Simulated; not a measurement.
```xyz
16
Lattice="0.0000 5.5490 5.5490 5.5504 -0.0015 5.5505 5.5504 5.5505 -0.0015" Properties=species:S:1:pos:R:3 pbc="T T T"
Zn    -0.0851     0.0000     0.0000
Zn     2.8105     2.8188    -0.0391
Zn     2.8105    -0.0391     2.8188
Mg     5.5537     2.7745     2.7745
Zn    -0.0769     2.7745     2.7745
Zn     2.8105     5.5881     2.7302
Zn     2.8105     2.7302     5.5881
Zn     5.5607     5.5490     5.5490
Se     1.3949     1.3856     1.3856
S      4.1305     4.1897     1.3593
S      4.1305     1.3593     4.1897
S      6.9669     4.1937     4.1937
Se     1.3949     4.1634     4.1634
S      4.1624     6.9321     4.1659
S      4.1624     4.1659     6.9321
S      6.9669     6.9043     6.9043
```

The mixing enthalpy is taken against the end members in the zinc blende type (which need not be the stable form of MgS and MgSe), relaxed in the same cell and mesh.

Values marked by level come from PBE (plane waves to 420 eV, PAW); HSE06 (plane waves to 420 eV, PAW). Geometries and values that name no level are of the first. Scalar-relativistic, without spin–orbit coupling; PBE gaps are too small against experiment. Its k-point mesh 4×4×4, Fermi–Dirac width 0.01 eV. HSE06 ran on meshes of its own (3×3×3); its edges and gaps are taken over the mesh and over extra points off it, mostly where PBE has its edges.

**Question.** Give the composition and order of this alloy cell, and its volume, bond lengths, mixing enthalpy and gap.

**Answer.** A 16-atom cell of (Zn,Mg)(S,Se) started in the zinc blende structure, site fractions Zn 0.875, Mg 0.125, S 0.750, Se 0.250, short-range order -0.14 among the nearest mixed sites (0 is random, a negative value favours unlike neighbours), space group Imm2 at the end, an ordered arrangement that its symmetry holds.
- volume per atom: 21.37 Å³
- S–Zn bonds (within 1.22 times the sum of covalent radii): 2.371 Å on average, from 2.342 to 2.404 (20)
- Se–Zn bonds (within 1.22 times the sum of covalent radii): 2.461 Å on average, from 2.454 to 2.467 (8)
- Mg–S bonds (within 1.22 times the sum of covalent radii): 2.455 Å on average, from 2.455 to 2.456 (4)
- mixing enthalpy per site of the first mixed sublattice: 14 meV
- departure of the mean lattice parameter from Vegard's line: under 0.15 %, inside the noise of the relaxations
- PBE gap over the mesh and listed points off it: 1.71 eV
- HSE06 gap (3×3×3 mesh): 2.83 eV
